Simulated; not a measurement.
Si vacancy + Eu on the Si site in silicon: one set of geometries, relaxed with PBE, evaluated (PAW, plane waves to 420 eV, 500 eV under r2SCAN) with PBE, r2SCAN.

Set-up: 64-site cell; 2×2×2 shifted k-points; start: the Si site; Si 2.37 Å away; on relaxing, the neutral defect's Eu leaves its site by about 1.18 Å and ends midway between the two emptied Si sites, with six Si neighbours at 2.99 Å; no Hubbard U; energies good to tenths of an eV; relaxed from one start, so a lower configuration may exist.

```json
[
 {"quantity": "host gap (eV)", "PBE": "0.61", "r2SCAN": "…"},
 {"quantity": "neutral formation energy against bcc Eu, ferromagnetic, silicon (eV)", "PBE": "2.66", "r2SCAN": "…"},
 {"quantity": "largest moment on one atom at charge 0 (μB)", "PBE": "6.61", "r2SCAN": "…"}
]
```

Q: Given the lower rungs, what does r2SCAN give?

A: 
- host gap (eV), r2SCAN: 0.79
- neutral formation energy against bcc Eu, ferromagnetic, silicon (eV), r2SCAN: 2.92
- largest moment on one atom at charge 0 (μB), r2SCAN: 6.66

The program is an electronic-structure code.
